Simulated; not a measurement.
System: L1₀ (CuAu-type) TiAl. Method: PBEsol (PAW).

Numerical settings: plane-wave cutoff 520 eV, 22×22×16 k mesh (along the axes of the cell as run), Fermi–Dirac smearing 0.039 eV (set by the program), no spin polarisation, scalar-relativistic PAW data made under PBE.

Computed at the level's own relaxed cell.

Elastic tensor (GPa, Voigt notation, ions relaxed; axes of the primitive two-atom tetragonal cell):

```
  203.6    68.4    90.4     0.0     0.0     0.0
   68.4   203.6    90.4     0.0     0.0     0.0
   90.4    90.4   178.4     0.0     0.0     0.0
    0.0     0.0     0.0   120.2     0.0     0.0
    0.0     0.0     0.0     0.0   120.2     0.0
    0.0     0.0     0.0     0.0     0.0    42.6
```

Work out the Voigt, Reuss and Hill averages of the bulk and shear moduli, Young's modulus and Poisson's ratio from the printed constants.

K_V = [C11 + C22 + C33 + 2(C12 + C13 + C23)]/9 = [585.6 + 2 × 249.2]/9 = 120.4 GPa. G_V = [585.6 − 249.2 + 3 × 283.0]/15 = 79.0 GPa. From the compliances S = C⁻¹, K_R = 120.4 and G_R = 64.6 GPa. Hill means: K = 120.4, G = 71.8 GPa. E = 9KG/(3K + G) = 180 GPa, ν = (3K − 2G)/(6K + 2G) = 0.25, K/G = 1.68.

Measured, for comparison: elastic constant C11 187 GPa, elastic constant C12 75 GPa, elastic constant C44 109 GPa, elastic constant C33 183 GPa, elastic constant C13 75 GPa, elastic constant C66 81 GPa (0 K, extrapolated to 0 K, Ti-56 at.% Al crystal; axes of the face-centred tetragonal cell; as tabulated in Qi et al. (2023), arXiv:2305.11825). Computed (rounded) less measured: elastic constant C44 +10 %, elastic constant C33 -3 %, elastic constant C13 +21 %. C11, C12 and C66 can't be compared directly: the primitive cell's in-plane axes run along the diagonals of the face-centred cell's square base, and these three constants change with that turn about c, while C33, C13 and C44 don't.
